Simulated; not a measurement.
Hypothetical I4_132 B: response to strain

The reference is B (space group I4_132, No. 214; a = 4.633 Å; a hypothetical phase, not in the database extracts checked). Axes: x, y, z lie along the cube axes.

Strains are applied to the cell and any free atomic positions relax; under biaxial strain the out-of-plane vector relaxes too.

The values are results of PBEsol (PAW, scalar-relativistic without spin-orbit coupling), not measurements.

Notes on the quantities. energy relative to the base: free energy F; pressure: mean of the normal stresses, compression positive.

```csv
variant,band gap,volume per atom,energy relative to the base,gap character,pressure
base,1.41 eV,12.43 Å³,0 meV/atom,"indirect, k = (0.100, 0.300, 0.300) in the run's primitive reciprocal basis → Γ–P (20 % along)",0.00 GPa
"biaxial strain −0.78 %, plane normal [110], relaxed out of plane",1.36 eV,12.37 Å³,+0.5 meV/atom,"indirect, k = (0.300, 0.300, -0.300) in the run's primitive reciprocal basis → Γ",0.56 GPa
"biaxial strain +1.56 %, plane normal [110], relaxed out of plane",1.31 eV,12.55 Å³,+2.0 meV/atom,"indirect, k = (0.100, 0.300, -0.300) in the run's primitive reciprocal basis → Γ",-1.13 GPa
isotropic strain +0.21 %,1.41 eV,12.51 Å³,+0.2 meV/atom,"indirect, P–H (20 % along) → Γ–P (20 % along)",-0.68 GPa
isotropic strain +0.25 %,1.41 eV,12.52 Å³,+0.2 meV/atom,"indirect, k = (0.100, 0.300, 0.300) in the run's primitive reciprocal basis → Γ–P (20 % along)",-0.81 GPa
tensor shear ε_xz = −0.99 %,1.36 eV,12.43 Å³,+0.3 meV/atom,"indirect, k = (0.100, 0.300, 0.300) in the run's primitive reciprocal basis → Γ",-0.01 GPa
tensor shear ε_yz = +2.36 %,1.25 eV,12.42 Å³,+2.0 meV/atom,"indirect, k = (0.100, 0.300, 0.300) in the run's primitive reciprocal basis → Γ",-0.08 GPa
```

Whether these cells are dynamically stable was not tested. Labels are those of the standard path for the cell's own space group. In the cubic cells, k = (0.100, 0.300, 0.300) and P–H (20 % along) are equivalent by symmetry, so the valence-band maximum does not move under isotropic strain. Band edges are the best points found on the k-mesh and the path. The move of the conduction-band minimum to Γ in the biaxial and shear rows may therefore be a matter of sampling: in the base, the lowest empty level at Γ lies 1.43 eV above the valence-band maximum, against 1.41 eV at the minimum on Γ–P. Gap changes of a few hundredths of an eV in those rows are uncertain for the same reason.
